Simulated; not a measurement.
Take Ge in the diamond structure (space group Fd-3m, No. 227; a = 5.6762 Å) as the base.

The change: cell and atoms relaxed at a pressure of 5 GPa.

Levels (PAW): PBEsol (420 eV, no spin-orbit coupling); r2SCAN (500 eV, no spin-orbit coupling).

The geometry is relaxed with PBEsol.

| Item | Value |
|---|---|
| PBEsol electron mass | 1.7 mₑ along k, 0.077 mₑ across (at L) |
| PBEsol lowest conduction level above the VBM at special points | L 0.29 eV; Γ 0.48 eV; X 0.59 eV; U 1.03 eV |
| PBEsol gap character | indirect, Γ → L |
| PBEsol smallest direct gap | 0.48 eV |

**Question.** How does going to r2SCAN change the electron mass, lowest conduction level above the VBM at special points, gap character and smallest direct gap?

**Answer.** The electron mass goes from 1.7 mₑ along k, 0.077 mₑ across (at L) to 1.7 mₑ along k, 0.086 mₑ across (at L); the lowest conduction level above the VBM at special points becomes L 0.65 eV; Γ 0.98 eV; X 0.91 eV; U 1.37 eV (PBEsol: L 0.29 eV; Γ 0.48 eV; X 0.59 eV; U 1.03 eV); the gap character is still indirect, Γ → L; the smallest direct gap rises by 0.50 eV, from 0.48 eV to 0.98 eV.

Single points use the geometry relaxed with PBEsol. Their cutoffs differ, which shifts pressures a little. Load acts through the strain it causes; cell and atoms are relaxed under it. Masses are band curvatures over ±0.01 Å⁻¹ around the edge. Along k means along the line from Γ to the band edge. Stability against distortions was not tested. Tetrahedral semiconductors of this kind turn to denser phases somewhere between about 1 and 50 GPa; those were not computed, so compressed cells here can lie past the real transition. The zero or small gap of Ge can change with the level of theory.
